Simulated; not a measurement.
Start of a relaxation of (ZnO)9/(CdO)9 wurtzite (0001) superlattice on ZnO (CdO held in this type, which need not be the stable form):

```yaml
crystal:
  lattice:
    - [3.27948, 0.00000, 0.00000]
    - [-1.63974, 2.84012, 0.00000]
    - [0.00000, 0.00000, 51.91770]
  atoms:
    - { symbol: Zn, position: [0.33333, 0.66667, 0.00000] }
    - { symbol: O, position: [0.33333, 0.66667, 0.03834] }
    - { symbol: Zn, position: [0.66667, 0.33333, 0.05098] }
    - { symbol: O, position: [0.66667, 0.33333, 0.08932] }
    - { symbol: Zn, position: [0.33333, 0.66667, 0.10197] }
    - { symbol: O, position: [0.33333, 0.66667, 0.14031] }
    - { symbol: Zn, position: [0.66667, 0.33333, 0.15295] }
    - { symbol: O, position: [0.66667, 0.33333, 0.19129] }
    - { symbol: Zn, position: [0.33333, 0.66667, 0.20393] }
    - { symbol: O, position: [0.33333, 0.66667, 0.24227] }
    - { symbol: Zn, position: [0.66667, 0.33333, 0.25491] }
    - { symbol: O, position: [0.66667, 0.33333, 0.29325] }
    - { symbol: Zn, position: [0.33333, 0.66667, 0.30590] }
    - { symbol: O, position: [0.33333, 0.66667, 0.34424] }
    - { symbol: Zn, position: [0.66667, 0.33333, 0.35688] }
    - { symbol: O, position: [0.66667, 0.33333, 0.39522] }
    - { symbol: Zn, position: [0.33333, 0.66667, 0.40786] }
    - { symbol: O, position: [0.33333, 0.66667, 0.44620] }
    - { symbol: Cd, position: [0.66667, 0.33333, 0.46111] }
    - { symbol: O, position: [0.66667, 0.33333, 0.50633] }
    - { symbol: Cd, position: [0.33333, 0.66667, 0.52124] }
    - { symbol: O, position: [0.33333, 0.66667, 0.56646] }
    - { symbol: Cd, position: [0.66667, 0.33333, 0.58137] }
    - { symbol: O, position: [0.66667, 0.33333, 0.62659] }
    - { symbol: Cd, position: [0.33333, 0.66667, 0.64150] }
    - { symbol: O, position: [0.33333, 0.66667, 0.68672] }
    - { symbol: Cd, position: [0.66667, 0.33333, 0.70163] }
    - { symbol: O, position: [0.66667, 0.33333, 0.74684] }
    - { symbol: Cd, position: [0.33333, 0.66667, 0.76176] }
    - { symbol: O, position: [0.33333, 0.66667, 0.80697] }
    - { symbol: Cd, position: [0.66667, 0.33333, 0.82188] }
    - { symbol: O, position: [0.66667, 0.33333, 0.86710] }
    - { symbol: Cd, position: [0.33333, 0.66667, 0.88201] }
    - { symbol: O, position: [0.33333, 0.66667, 0.92723] }
    - { symbol: Cd, position: [0.66667, 0.33333, 0.94214] }
    - { symbol: O, position: [0.66667, 0.33333, 0.98736] }
```

These are PBE (plane waves to 420 eV, PAW) values and carry that method's errors. Spin–orbit coupling is left out. Its k-point mesh 12×12×1, Fermi–Dirac width 0.01 eV.

Held fixed: cell quantities a, b, angles; free forces relaxed under 0.02 eV/Å.

**Question.** What does it relax into, and how much energy is released?

**Answer.** The energy falls by 2.835 eV, and the end has space group P3m1, which the start had and the run cannot lower.

```yaml
crystal:
  lattice:
    - [3.27948, 0.00000, 0.00000]
    - [-1.63974, 2.84012, 0.00000]
    - [0.00000, 0.00000, 53.05723]
  atoms:
    - { symbol: Zn, position: [0.33333, 0.66667, 0.00320] }
    - { symbol: O, position: [0.33333, 0.66667, 0.04065] }
    - { symbol: Zn, position: [0.66667, 0.33333, 0.05326] }
    - { symbol: O, position: [0.66667, 0.33333, 0.09072] }
    - { symbol: Zn, position: [0.33333, 0.66667, 0.10330] }
    - { symbol: O, position: [0.33333, 0.66667, 0.14078] }
    - { symbol: Zn, position: [0.66667, 0.33333, 0.15335] }
    - { symbol: O, position: [0.66667, 0.33333, 0.19083] }
    - { symbol: Zn, position: [0.33333, 0.66667, 0.20339] }
    - { symbol: O, position: [0.33333, 0.66667, 0.24088] }
    - { symbol: Zn, position: [0.66667, 0.33333, 0.25343] }
    - { symbol: O, position: [0.66667, 0.33333, 0.29092] }
    - { symbol: Zn, position: [0.33333, 0.66667, 0.30347] }
    - { symbol: O, position: [0.33333, 0.66667, 0.34095] }
    - { symbol: Zn, position: [0.66667, 0.33333, 0.35356] }
    - { symbol: O, position: [0.66667, 0.33333, 0.39098] }
    - { symbol: Zn, position: [0.33333, 0.66667, 0.40381] }
    - { symbol: O, position: [0.33333, 0.66667, 0.44057] }
    - { symbol: Cd, position: [0.66667, 0.33333, 0.46082] }
    - { symbol: O, position: [0.66667, 0.33333, 0.50138] }
    - { symbol: Cd, position: [0.33333, 0.66667, 0.52192] }
    - { symbol: O, position: [0.33333, 0.66667, 0.56236] }
    - { symbol: Cd, position: [0.66667, 0.33333, 0.58295] }
    - { symbol: O, position: [0.66667, 0.33333, 0.62337] }
    - { symbol: Cd, position: [0.33333, 0.66667, 0.64395] }
    - { symbol: O, position: [0.33333, 0.66667, 0.68438] }
    - { symbol: Cd, position: [0.66667, 0.33333, 0.70494] }
    - { symbol: O, position: [0.66667, 0.33333, 0.74541] }
    - { symbol: Cd, position: [0.33333, 0.66667, 0.76592] }
    - { symbol: O, position: [0.33333, 0.66667, 0.80644] }
    - { symbol: Cd, position: [0.66667, 0.33333, 0.82689] }
    - { symbol: O, position: [0.66667, 0.33333, 0.86751] }
    - { symbol: Cd, position: [0.33333, 0.66667, 0.88783] }
    - { symbol: O, position: [0.33333, 0.66667, 0.92865] }
    - { symbol: Cd, position: [0.66667, 0.33333, 0.94878] }
    - { symbol: O, position: [0.66667, 0.33333, 0.99051] }
```
